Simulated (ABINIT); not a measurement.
A self-consistent single point of LiBeSb (P1, 6 atoms in the cell) with ABINIT.

Method of the run: LDA (PW92), PAW (JTH v2.0 LDA PAW) (plane waves; ABINIT).

The change in words: atoms moved at random. Reference geometry:
```
LiBeSb
1.0
    4.17243     0.00000     0.00000
   -2.08622     3.61343     0.00000
    0.00000     0.00000     6.78079
Li Be Sb
2 2 2
Direct
  0.00000   0.00000   0.65260
  0.00000   0.00000   0.15260
  0.66667   0.33333   0.50723
  0.33333   0.66667   0.00723
  0.66667   0.33333   0.89018
  0.33333   0.66667   0.39018
```

Reference input (self-consistent single point, DFT, LDA (PW92), plane waves, PAW (JTH v2.0 LDA PAW)): pseudos = [Li.LDA_PW-JTH.xml, Be.LDA_PW-JTH.xml, Sb.LDA_PW-JTH.xml]; ecut = 20 Ha; pawecutdg = 40 Ha; occopt = 3; tsmear = 0.00183747 Ha; ngkpt = 9 9 5; nshiftk = 1; shiftk = 0 0 0; potentials = JTH v2.0 LDA PAW; nband = 29; kptopt = 1; nstep = 50. This run's input differs from it in these lines:

```diff
@@ -5,4 +5,4 @@
 rprim
-         7.8847495645    0.0000000951    0.0000000000
-        -3.9423748646    6.8283933778    0.0000000000
+         7.8847499742    0.0000000000    0.0000000000
+        -3.9423749871    6.8283930705    0.0000000000
          0.0000000000    0.0000000000   12.8138360086
@@ -13,8 +13,8 @@
 xred
-         0.0000000000    0.0000000000    0.6526000000
-         0.0000000000    0.0000000000    0.1526000000
-         0.6666666667    0.3333333333    0.5072300000
-         0.3333333333    0.6666666667    0.0072300000
-         0.6666666667    0.3333333333    0.8901800000
-         0.3333333333    0.6666666667    0.3901800000
+         0.0019600000    0.9989610000    0.6408080000
+         0.0193510000    0.0137170000    0.1494560000
+         0.6476210000    0.3328720000    0.5168110000
+         0.3380170000    0.6804460000    0.0149590000
+         0.6855090000    0.3381650000    0.8908070000
+         0.3075430000    0.6358390000    0.3871780000
 ecut 20 Ha
```

Output (repeated stretches shortened):

```
--- !BeginCycle
solver: {iscf: 17, nstep: 50, nline: 4, wfoptalg: 10, }
tolerances: {tolvrs: 1.00E-10, }
...

     iter   Etot(hartree)      deltaE(h)  residm     nres2
 ETOT  1  -207.71562932686    -2.077E+02 2.301E+01 4.234E+00
 ETOT  2  -209.66987889484    -1.954E+00 1.095E-01 1.747E+00
 ETOT  3  -209.66621915922     3.660E-03 3.419E-02 5.882E-01
 ETOT  4  -209.66439835919     1.821E-03 2.711E-02 9.565E-03
 ETOT  5  -209.66441758464    -1.923E-05 1.009E-02 1.887E-03
   [... 3 lines left out ...]
 ETOT  9  -209.66441276177     6.682E-10 3.773E-03 6.253E-08
 ETOT 10  -209.66441276185    -8.330E-11 6.062E-03 3.410E-09
 ETOT 11  -209.66441276183     1.677E-11 3.554E-03 6.033E-10
 ETOT 12  -209.66441276183     3.183E-12 1.754E-03 5.382E-11
 At SCF step   12       nres2   =  5.38E-11 < tolvrs=  1.00E-10 =>converged.

 Cartesian components of stress tensor (hartree/bohr^3)
  sigma(1 1)=  1.29149931E-04  sigma(3 2)=  4.72711841E-06
  sigma(2 2)=  1.20073405E-04  sigma(3 1)=  1.53869992E-06
  sigma(3 3)=  1.24038258E-04  sigma(2 1)=  4.86136350E-07

 ----iterations are completed or convergence reached----

 reduced coordinates (array xred) for    6 atoms
       0.001960000000      0.998961000000      0.640808000000
       0.019351000000      0.013717000000      0.149456000000
       0.647621000000      0.332872000000      0.516811000000
       0.338017000000      0.680446000000      0.014959000000
       0.685509000000      0.338165000000      0.890807000000
       0.307543000000      0.635839000000      0.387178000000
 cartesian forces (eV/Angstrom) at end:
   [... lines left out ...]
 Fermi (or HOMO) energy (hartree) =   0.22184   Average Vxc (hartree)=  -0.34265
   [... lines left out ...]
'-kT*entropy'       : -5.84215062937788E-08
total_energy        : -2.09664410548324E+02
total_energy_eV     : -5.70525875721107E+03
...

-Cartesian components of stress tensor (GPa)         [Pressure= -3.6606E+00 GPa]
- sigma(1 1)=  3.79972151E+00  sigma(3 2)=  1.39076602E-01
- sigma(2 2)=  3.53268094E+00  sigma(3 1)=  4.52701071E-02
- sigma(3 3)=  3.64933094E+00  sigma(2 1)=  1.43026228E-02

 Calculation completed.
```

The run converged in 12 iterations. 

The starting cell comes from a database of computed structures (which also holds hypothetical and non-ambient phases and stackings), without a prior relaxation at this level. For this run, on top of that: atoms moved at random. With a pressure of about -4 GPa the cell is away from its equilibrium volume at this level.

These are the values that this program gave, and no reference: the one-centre exchange-correlation terms come from a truncated expansion.

Cost on one core of a shared machine: roughly 7 min.
